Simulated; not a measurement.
# hcp Ti (0 0 1) on Si0.75Ge0.25, ordered (1 1 1), C on 2 of 4 substrate sites at each interface (film strained to the substrate, started from cuts of the bulks and a machine-learned relaxation; slabs Ge8C4Si28 and Ti28, which can lie off the formulas)

A periodic stack without vacuum, hcp Ti (0 0 1) on Si0.75Ge0.25, ordered (1 1 1), C on 2 of 4 substrate sites at each interface (film strained to the substrate, started from cuts of the bulks and a machine-learned relaxation; slabs Ge8C4Si28 and Ti28, which can lie off the formulas): substrate slab Ge8C4Si28, film Ti28, surface cells [[0, 1], [-2, 0]] and [[-3, -1], [-2, -3]], film strained by +0.6 and +0.6 %, outermost planes Si/GeSi and Ti/Ti as cut, which need not be the usual terminations and can put a slab off its formula.

The start was prepared with a machine-learned potential, and the result is one local minimum, with the in-plane cell held and forces under 0.04 eV/Å; the film can end far from its bulk form.

These are PBE (plane waves to 420 eV, PAW) values and carry that method's errors. Spin–orbit coupling is left out; the runs are not spin-polarised; PBE gaps are too small against experiment. Its k-point mesh 4×4×1, Fermi–Dirac width 0.05 eV.

| Property | Result |
|---|---|
| interface area | 53.0 Å² |
| period | 23.07 Å |
| heights between the nearest atoms of the two slabs at the two interfaces | 0.93 and 1.19 Å |
| Si–Ti contacts across the interfaces within 1.22 times the sum of covalent radii | 32, mean 2.68 Å |
| C–Ti contacts across the interfaces within 1.22 times the sum of covalent radii | 12, mean 2.18 Å |
| Ge–Ti contacts across the interfaces within 1.22 times the sum of covalent radii | 6, mean 2.82 Å |

```xyz
68
Lattice="7.8230 -0.0012 0.1648 3.9102 6.7744 0.2119 0.1960 -0.0967 23.0857" Properties=species:S:1:pos:R:3 pbc="T T T"
Ge     2.1212     3.3078     1.6026
Ge     3.9367     6.9469     1.4129
Ge     5.9978     5.5842     4.7471
Ge     4.1762     2.1624     4.6314
Ge     6.0125     0.9216     8.0011
Ge     7.9449     4.3393     7.9555
Ge     2.0252     3.2346    11.0305
Ge     4.0926     6.4810    11.2823
C      6.0024     4.9028    14.0465
C      3.7631     2.7581    14.0310
Si     6.5781     3.4569     1.5331
Si     8.1660     6.3341     1.8607
C      5.7238     0.0678     0.6423
C      7.3999     4.9729     0.8059
Si     4.2723     4.3006     1.3480
Si     2.4569     1.0092     0.9070
Si    10.0038     5.5373     4.9246
Si     8.0129     2.1374     4.8376
Si     2.1368     3.3026     3.9979
Si     4.0355     6.7505     3.8821
Si     8.0726     6.6205     4.1549
Si     6.1814     3.3299     3.8954
Si     2.1501     0.9873     7.8615
Si     4.0656     4.3644     7.8538
Si     5.9914     5.5496     7.1751
Si     4.1018     2.1147     7.0821
Si     8.0056     2.0485     7.2106
Si     9.9644     5.4807     7.2699
Si     5.8731     3.1002    10.9996
Si     7.8779     6.4296    11.3815
Si     5.9487     0.8034    10.4495
Si     7.8384     4.2905    10.3715
Si     4.0218     4.2941    10.1884
Si     2.1366     0.9168    10.2766
Si    10.5072     6.3076    13.8142
Si     7.4571     1.8224    13.6833
Si     2.2568     3.8145    13.3770
Si     5.1229     6.6093    13.7019
Si     7.7631     5.7138    13.6870
Si     5.4598     3.2288    13.2830
Ti     7.5918     0.3776    15.8777
Ti     4.8888     1.2261    14.9588
Ti     9.2993     5.1313    15.7094
Ti     6.4811     6.2790    15.8752
Ti     7.0003     3.5119    15.4344
Ti     4.2089     4.5004    15.2298
Ti     1.9761     2.0536    15.1222
Ti     6.3212     1.8416    17.7711
Ti     3.6326     2.6128    17.6040
Ti     8.3298     6.5907    17.8826
Ti     1.4635     0.7683    17.9040
Ti     5.8970     4.5542    17.8441
Ti    10.9063     5.3639    18.0073
Ti     8.6210     3.5260    17.8450
Ti     7.2708     0.2949    20.0119
Ti     4.6885     1.4538    20.0182
Ti     9.2121     5.0896    20.2944
Ti     6.5960     6.0697    20.1097
Ti     7.0870     3.1152    20.2431
Ti     4.3065     4.2753    20.0808
Ti     2.0777     2.4895    19.9965
Ti     6.4660     1.5476    22.5815
Ti     3.6521     2.6520    22.3291
Ti     4.2318    -0.3027    22.2740
Ti     1.2813     0.5873    21.8216
Ti     5.9745     4.6093    22.4409
Ti    10.8625     5.4000    22.6611
Ti     8.6245     3.4553    22.6493
```
